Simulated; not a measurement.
The complex Nb vacancy + Zr on the Nb site in bcc Nb (Zr on a nearest-neighbour site of the vacancy, 2.87 Å away before relaxation) and its isolated parts, neutral cells.

These are PBE, PAW (plane waves to 420 eV) values and carry that method's errors. Cell and caveats: 54-site cell; 4×4×4 shifted k-points; finite-size errors of tenths of an eV; the relaxation kept the symmetry of the starting site.

```csv
defect,charge,"E_f, elements as references (eV)"
Nb vacancy,0,2.85
Zr on the Nb site,0,0.31
```

Problem. Is the complex bound, and by how much?

Solution. The complex has E_f = 2.70 eV: 2.85 + 0.31 − (2.70) = 0.46 eV, bound.
